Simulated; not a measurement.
Three (10-10) junctions of the wurtzite type, all on the lattice of GaN.

Plane-wave PAW runs of the program at 420 eV without spin–orbit coupling: superlattices relaxed at PBE give the line-up of the potential, and HSE06 the edges of the strained bulks, on coarser meshes and at the points of PBE's edges. Conduction edges are the lowest valleys, and lattices are PBE's, which mostly lie over measured ones. Materials are held in the type named, stable or not, and perovskites are cubic and untilted by symmetry.

```tsv
junction	valence offset (eV)	conduction offset (eV)
MgO less GaN	-2.37	-0.17
ZnO less MgO	+1.24	-1.48
```

**Question.** What does the direct junction give for ZnO less GaN, and how well does transitivity hold?

**Answer.** Valence -0.81 eV and conduction -1.32 eV. The two steps sum to -1.13 eV for the valence edge, so the direct junction departs by +0.32 eV. The bulk edges cancel in the sum, so the departure lies in the three line-ups (interface dipoles, layer thickness, mesh).
